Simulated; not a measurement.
A self-consistent single point of CdSe (P6_3mc, 8 atoms in the cell) with the unnamed code.

Method of the run: PBE (plane waves, PAW; the unnamed code).

```yaml
crystal:
  lattice:
    - [4.42816, 0.00000, 0.00000]
    - [-2.21408, 3.83490, 0.00000]
    - [0.00000, 0.00000, 14.49665]
  atoms:
    - { symbol: Cd, position: [0.00000, 0.00000, 0.00000] }
    - { symbol: Cd, position: [0.00000, 0.00000, 0.50000] }
    - { symbol: Cd, position: [0.66667, 0.33333, 0.75018] }
    - { symbol: Cd, position: [0.33333, 0.66667, 0.25018] }
    - { symbol: Se, position: [0.00000, 0.00000, 0.81216] }
    - { symbol: Se, position: [0.00000, 0.00000, 0.31216] }
    - { symbol: Se, position: [0.66667, 0.33333, 0.56329] }
    - { symbol: Se, position: [0.33333, 0.66667, 0.06329] }
```

Reference input (self-consistent single point, DFT, LDA (PW92), plane waves, default PAW files made with PBE): kpoints.mp_grid.grid = 8 8 2; hamiltonian.xc = lda; hamiltonian.pseudopotentials = {kind: paw} (the program's default PAW files); scf.occupations.method = fermi_dirac; scf.occupations.width = 0.136 eV. This run's input differs from it in these lines:

Unnamed-code input:
```diff
@@ -18,3 +18,3 @@
 hamiltonian:
-  xc: lda
+  xc: pbe
   pseudopotentials:
```

Output, abridged:

```
SCF iter   1: F=—  HF=-54899.143562 eV  |F-HF|=—  |Δ(HF+E_count)|=         —  Δρ=1.16e-3  dr2=7.11e-3  ethr=1.77e-3  ⟨swp⟩=5.8  Hψ=6223  notcnv=0  defer=12
all-band conjugate gradients solve this SCF's bands
preconditioner: auto → Resta (q_TF=auto, 2.495 Å⁻¹)
SCF iter   2: F=—  HF=-54899.144586 eV  |F-HF|=—  |Δ(HF+E_count)|=   1.02e-3  Δρ=6.15e-4  dr2=1.93e-3  ethr=4.94e-6  ⟨swp⟩=2.0  Hψ=2761  notcnv=0  defer=12
   [... lines left out ...]
SCF iter   4: F=—  HF=-54899.144813 eV  |F-HF|=—  |Δ(HF+E_count)|=   1.64e-4  Δρ=1.06e-4  dr2=3.70e-5  ethr=6.92e-8  ⟨swp⟩=2.0  Hψ=2558  notcnv=0  defer=12
SCF iter   5: F=—  HF=-54899.144883 eV  |F-HF|=—  |Δ(HF+E_count)|=   6.98e-5  Δρ=4.67e-5  dr2=7.13e-6  ethr=2.57e-8  ⟨swp⟩=2.0  Hψ=2365  notcnv=0  defer=12
SCF iter   6: F=—  HF=-54899.144885 eV  |F-HF|=—  |Δ(HF+E_count)|=   2.60e-6  Δρ=1.25e-5  dr2=3.51e-7  ethr=4.95e-9  ⟨swp⟩=2.3  Hψ=2512  notcnv=0  defer=12
SCF iter   7: F=-54899.144886 eV  HF=-54899.144886 eV  |F-HF|=5.32e-8  |Δ(HF+E_count)|=   7.74e-7  Δρ=4.31e-6  dr2=7.77e-8  ethr=6.94e-11  ⟨swp⟩=8.8  Hψ=8138  notcnv=0
SCF 1 converged in 7 iterations: F = -54899.144886 eV  dr2 = 7.77e-8
Free energy (F): -54899.144886 eV
Internal energy: -54899.135905 eV  (E = F + TS)
E sigma→0 (E₀):  -54899.140395 eV
Entropy (-TS):   -0.008982 eV (-1.123 meV/atom)
Fermi energy:    6.725768 eV
--- Forces (eV/Å), atoms counted from 1 ---
  atom   1  Cd     0.00000000     0.00000000     0.00517435
  atom   2  Cd    -0.00000000    -0.00000000     0.00517435
  atom   3  Cd     0.00000000     0.00000000     0.00686140
  atom   4  Cd    -0.00000000    -0.00000000     0.00686140
  atom   5  Se    -0.00000000    -0.00000000     0.06447088
  atom   6  Se     0.00000000     0.00000000     0.06447088
  atom   7  Se     0.00000000    -0.00000000    -0.07652137
  atom   8  Se    -0.00000000     0.00000000    -0.07652137
--- Stress (GPa, compression-positive) ---
       -1.360397      -0.000000       0.000000
       -0.000000      -1.360397      -0.000000
        0.000000      -0.000000      -1.441800
  P = ⅓ Tr σ = -1.3875 GPa (-13.875 kbar)
  The stress holds the Pulay correction. Without it, at fixed plane waves, as pw.x and ABINIT print it: P = -1.4194 GPa
```

The run converged in 7 iterations. Against the reference run the pressure goes from -5.42 to -1.39 GPa and the largest force moves little (0.076 to 0.077 eV/Å).

The starting cell was generated: these elements placed on a structure prototype, without a prior relaxation; it need not be a known phase or ordering of this composition. Its lattice was rescaled by a random factor within 2.5 % of one. The unnamed code's pressure includes its estimate of the finite-basis (Pulay) stress. A gap is left out here, as mesh or smearing make it unsure.
